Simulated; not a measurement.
# Amorphous Hf₁₈O₃₉B₂

The cell was made by melting and quenching with the CHGNet potential and then relaxed with DFT. O atoms were pushed apart under 1.9 Å during the dynamics, to hinder bonds among them. The hot cell started wider than the set density and was brought back towards it in steps. It is the lowest in DFT energy of 2 quenches. It is a model cell: composition and starting density were chosen by hand, and all elements were melted together. No dispersion term was used.

Methods: PBE, scalar-relativistic without spin-orbit coupling; r2SCAN, scalar-relativistic without spin-orbit coupling; HSE06, scalar-relativistic without spin-orbit coupling. Geometry, pressure, stress and energy are those of the PBE run. Its sampling: a 2×2×2 Γ-centred mesh; Fermi-Dirac width 0.02 eV; no spin polarisation. Other functionals are single points at the zone centre (r2SCAN at 500 eV; exact exchange cut at the cell's faces), free to take moments where seeds were set. At PBE the levels at the filled edge of the gap are localised (band-tail or defect states).

The number of atoms in the cell comes out as 59 and the density (volume relaxed, without dispersion) is 8.29 g/cm³. The volume per atom comes out as 13.09 Å^3, the pressure on a 2×2×2 Γ-centred mesh is 0.05 GPa and the largest force and stress component on that mesh (the relaxation ran on the zone centre alone) is 0.08 eV/Å and 0.1 GPa. The energy relative to HfO2 (P2_1/c) + B2O3 (P3_121) (lowest mix at this level among the phases computed, not always the ambient ones) is 0.170 eV/atom and the level gap on a 2×2×2 Γ-centred mesh (PBE) comes out as 3.70 eV. The level gap at the zone centre (PBE) is 3.71 eV, the level gap at the zone centre (r2SCAN) comes out as 4.16 eV and the level gap at the zone centre (HSE06) comes out as 5.25 eV.

Cut-offs for bonds: Hf-Hf 3.34 Å, Hf-O 2.64 Å, Hf-B 2.60 Å, O-O 1.58 Å, O-B 1.80 Å, B-B 1.97 Å. Two cations that share two anions don't count as bonded, nor two that share one unless they lie closer than Hf-Hf 3.25 Å, Hf-B 2.53 Å, B-B 1.80 Å.

Mean coordination of Hf by anions: 6.11 (2 with 5, 12 with 6, 4 with 7)
Mean coordination of O: 3.00 (4 with 2, 31 with 3, 4 with 4)
Mean coordination of B by anions: 3.50 (1 with 3, 1 with 4)
Mean Hf-O bond: 2.133 Å (spread 0.112 Å, 110 counted)
Mean O-B bond: 1.439 Å (spread 0.059 Å, 7 counted)

Its density started from a set value of 8.42 g/cm³. The simulated quench (nominally 380 K/ps over its main leg) is rapid and tends to freeze in more defects than a deposited or slowly cooled glass has. A cell of this size samples the disorder only roughly. Volume and shape were free in the relaxation.
